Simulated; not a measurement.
What biaxial strain −4.99 %, plane normal [001], relaxed out of plane does to HfS3

The parent structure is HfS3 (space group P2_1/m, No. 11; a cell from a computed database, its experimental status unchecked; layered, stacked along the Cartesian z axis).

```
CELL_PARAMETERS angstrom
      5.10338     0.00000     0.00000
      0.00000     3.59588     0.00000
     -1.16236     0.00000     8.91123
ATOMIC_POSITIONS crystal
  Hf 0.28505 0.75000 0.65474
  Hf 0.71495 0.25000 0.34526
  S  0.87677 0.75000 0.16989
  S  0.12323 0.25000 0.83011
  S  0.23767 0.25000 0.44668
  S  0.76233 0.75000 0.55332
  S  0.53021 0.25000 0.82767
  S  0.46979 0.75000 0.17233
```

Cartesian axes are those of the cell as printed.

Modification: compressive biaxial strain of 4.99 % in the plane normal to [001], as in epitaxy on a mismatched substrate; the out-of-plane cell vector and the atoms relax.

The values are results of DFT with r2SCAN+rVV10, PAW potentials and a 500 eV plane-wave cutoff, no spin-orbit coupling, not measurements. Settings: 9×7×4 k-points, 0.05 eV Fermi–Dirac smearing, for the changed cell.

| quantity | base | changed | shift |
|---|---|---|---|
| shortest interatomic distance | 208.0 pm | 208.0 pm | 0.0 pm |
| pressure (mean of the normal stresses, compression positive) | 0.00 GPa | 6.57 GPa | +6.57 GPa |
| band gap | 1.42 eV | 0.61 eV | -0.81 eV |
| gap character | indirect, Y₂–Γ (60 % along) → B | indirect, k = (0, 0.143, 0) in the run's primitive reciprocal basis → B | – |
| smallest direct gap | 1.50 eV | 0.75 eV | -0.75 eV |
| width of the top valence band | 1.12 eV | 1.69 eV | +0.57 eV |
| valley order (the lowest conduction-band minima on the path, energy above the VBM, named in the base's zone) | B (0, 0, 1/2) 1.42 eV; Y₂ (1/2, 0, 0) 1.63 eV; A (1/2, 0, 1/2) 1.66 eV | B (0, 0, 1/2) 0.61 eV; A (1/2, 0, 1/2) 0.78 eV; Y₂ (1/2, 0, 0) 0.82 eV | – |
| out-of-plane strain | – | +2.69 % | – |
| ratio −ε⊥/ε∥ | – | 0.54 | – |

Cost of the whole job for the changed cell (relaxation, final SCF and bands): roughly 8 core-minutes.

Spin-orbit coupling, missing from the scalar runs, can matter with Hf. No phonon test of stability was made.
